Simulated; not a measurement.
# Formation energy of V_N in Cu3N (Pm-3m): levels of theory

Subject: the formation energy of V_N in Cu3N (Pm-3m). Reaction: 8 Cu3N (Pm-3m) → cell A + 1/2 N2 (gas).

A: a supercell of 32 sites of Cu3N (Pm-3m) with one empty N site amid 6 Cu; spin state with PBE: run without spin.

Method: PAW, neutral cells at 0 K with nuclei at rest, on structures from PBE. The program runs with its PAW set soft_1. Other levels take these structures. The lattices are those relaxed with PBE, so at other levels the solids can be strained, which adds to the spread. Larger cells are relaxed from a start prepared with the learned potential CHGNet, on a coarser mesh till forces fall under 0.03 eV/Å, which some starts already meet. A dispersion term (D3(BJ), or D4 for r2SCAN) was computed beside these levels and is taken off wherever the name lacks it. Space groups of crystals are read within 0.01 Å. The d electrons get no Hubbard U. Mesh and cell size may move defect energies by 0.1 eV or more. The value holds for the reservoirs listed; other chemical potentials shift it. Cell A has symmetry Pm-3m within 0.02 Å and got no random move, so less symmetric positions, which may lie lower, weren't tried.

| Functional | value (eV) |
|---|---|
| PBE | 1.02 |
| PBE+D3(BJ) | 1.30 |
| LDA | ___ |
| PBEsol | 1.73 |
| RPBE | ___ |

Q: Fill in the missing entries.

A: 
- LDA, value (eV): 2.45
- RPBE, value (eV): 0.47

The levels shown span 1.98 eV, from RPBE (0.47) to LDA (2.45).
